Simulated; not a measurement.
## How far PBE and r2SCAN part for LiCl, F on a Cl site

Consider a 16-atom supercell of LiCl in the rock salt structure (space group Fm-3m, No. 225; a = 5.150 Å) at its relaxed geometry.

(Cell as relaxed with PBE.)

Levels (PAW): PBE (420 eV, spin-orbit coupling left out); r2SCAN (500 eV, no spin-orbit coupling).

Each level relaxes its own structure.

Perturbation: a neutral F on a Cl site, atoms relaxed at fixed cell, starting from a slightly rattled geometry.

```csv
quantity,PBE,r2SCAN
pressure,-0.5 GPa,-0.8 GPa
largest displacement of a host atom from its site in the perfect cell,0.42 Å,0.41 Å
shift of the substituted atom off its lattice site,0.63 Å,0.61 Å
```

PBE's pressure lies 0.25 GPa above r2SCAN's. Neither level is exact; r2SCAN is the comparison here, not a measurement.

The cell is small, so the values are those of an ordered compound at a high defect concentration; dilute-limit values will differ. A moment seeded on F vanished, as expected for a closed-shell ionic compound.
